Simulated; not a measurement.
```
CELL_PARAMETERS angstrom
      4.69572     0.00000     0.00000
     -2.34786     4.06661     0.00000
      0.00000     0.00000    34.65776
ATOMIC_POSITIONS crystal
  Sn 0.00000 0.00000 0.00001
  Sn 0.00000 0.00000 0.08352
  Sn 0.66667 0.33333 0.11133
  Sn 0.66667 0.33333 0.19423
  Sn 0.33333 0.66667 0.22203
  Sn 0.33333 0.66667 0.30554
  Sn 0.66667 0.33333 0.33334
  Sn 0.66667 0.33333 0.41686
  Sn 0.33333 0.66667 0.44466
  Sn 0.33333 0.66667 0.52756
  Sn 0.00000 0.00000 0.55537
  Sn 0.00000 0.00000 0.63888
  Sn 0.33333 0.66667 0.66668
  Sn 0.33333 0.66667 0.75019
  Sn 0.00000 0.00000 0.77800
  Sn 0.00000 0.00000 0.86089
  Sn 0.66667 0.33333 0.88870
  Sn 0.66667 0.33333 0.97221
```

Method: PBE (plane waves to 420 eV, PAW). Scalar-relativistic, without spin–orbit coupling. Its k-point mesh 12×12×2, Fermi–Dirac width 0.01 eV.

Problem. Which polytype is this, and how does it compare with the cubic form?

Solution. Sn 9R (hch), stacking ACBCBABAC, hexagonality 67 %, space group R-3m (a stacking that need not occur in nature); +11.0 meV/atom against 3C, layer spacing over a = 0.8201 (ideal 0.8165), PBE gap 0.00 eV.
